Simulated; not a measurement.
Habitual settings against a tight run: SiC (P6_3mc, 8 atoms in the cell)

Self-consistent single point.

```
SiC
1.0
    3.07569     0.00000     0.00000
   -1.53784     2.66363     0.00000
    0.00000     0.00000    10.07065
Si C
4 4
Cartesian
  1.53785   0.88787   9.44466
  0.00000   1.77575   4.40933
  0.00000   0.00000   6.92750
  0.00000   0.00000   1.89217
  1.53785   0.88787   7.55097
  0.00000   1.77575   2.51565
  0.00000   0.00000   5.03996
  0.00000   0.00000   0.00463
```

Computed with LDA (PW92), default PAW files made with PBE (plane waves).

Base settings: basis.ecutwfc = 420 eV; kpoints.mp_grid.grid = 8 8 3; hamiltonian.xc = lda; hamiltonian.pseudopotentials = {kind: paw} (the program's default PAW files); scf.occupations.method = fixed.

Tight run (finer mesh or higher cutoff; not a proven limit): basis.ecutwfc: 420 eV → 590 eV; kpoints.mp_grid.grid: 8 8 3 → 11 11 5; scf.convergence.dr2_threshold: default (1e-07 eV) → 1e-09 eV. It gave top of the valence band (on the code's own zero) 9.35 eV; gap on the k-point mesh 2.25 eV; pressure -3.81 GPa; largest force (vector length) 0.004 eV/Å.

Quick runs, as changes from the base:
- A: the base itself
- B: basis.ecutwfc: 420 eV → 210 eV; kpoints.mp_grid.grid: 8 8 3 → 8 8 8
- C: basis.ecutwfc: 420 eV → 295 eV; kpoints.mp_grid.grid: 8 8 3 → 4 4 4
- D: basis.ecutwfc: 420 eV → 335 eV; kpoints.mp_grid.grid: 8 8 3 → 2 2 2; scf.convergence.dr2_threshold: default (1e-07 eV) → 0.0001 eV
- E: basis.ecutwfc: 420 eV → 210 eV; kpoints.mp_grid.grid: 8 8 3 → 4 4 4; hamiltonian.xc: lda → pbesol [PBEsol]
- F: basis.ecutwfc: 420 eV → 250 eV; kpoints.mp_grid.grid: 8 8 3 → 6 6 6; hamiltonian.xc: lda → pbesol [PBEsol]
- G: kpoints.mp_grid.grid: 8 8 3 → 4 4 4; hamiltonian.xc: lda → b3lyp [B3LYP]
- H: kpoints.mp_grid.grid: 8 8 3 → 3 3 3; hamiltonian.xc: lda → hse06 [HSE06]

Dashes: energy of E, F, G, H, another energy zero; count of G, H, another kind of functional, whose work the count does not hold.

Gaps are read on each run's own mesh, which may miss the band edges.

† marks runs with another functional, U, potentials or spin treatment: their distance from the tight run is not a convergence error alone.

The count of work is k-points × plane waves × bands × iterations; it is no time. 

Pressures in the table are the program's without its Pulay estimate, at a fixed set of plane waves; the tight run's value above holds the estimate.

The starting cell comes from a database of computed structures (which also holds hypothetical and non-ambient phases and stackings), without a prior relaxation at this level. In the base run, with a pressure of about -4 GPa the cell is away from its equilibrium volume at this level.

| run | energy less tight (meV/atom) | pressure less tight (GPa) | largest miss in a force vector (eV/Å) | gap on the mesh less tight (eV) | count of work / tight |
|---|---|---|---|---|---|
| A | 2.6 | -0.37 | 0.001 | -0.076 | 0.19 |
| B | 713.6 | -27.32 | 0.021 | -0.171 | 0.23 |
| C | 129.2 | -7.02 | 0.039 | -0.113 | 0.068 |
| D | 634.6 | -0.28 | 0.422 | -0.300 | 0.027 |
| E† | – | -21.34 | 0.040 | -0.257 | 0.055 |
| F† | – | -10.42 | 0.011 | -0.225 | 0.16 |
| G† | – | 6.95 | 0.037 | 1.613 | – |
| H† | – | 3.62 | 0.143 | 1.740 | – |

The base run finds a smaller gap than the tight one, whose mesh may miss a band edge.

Among the runs at the tight run's level, the energy misses run from 2.6 to 713.6 meV/atom.

Keys are those of the program.
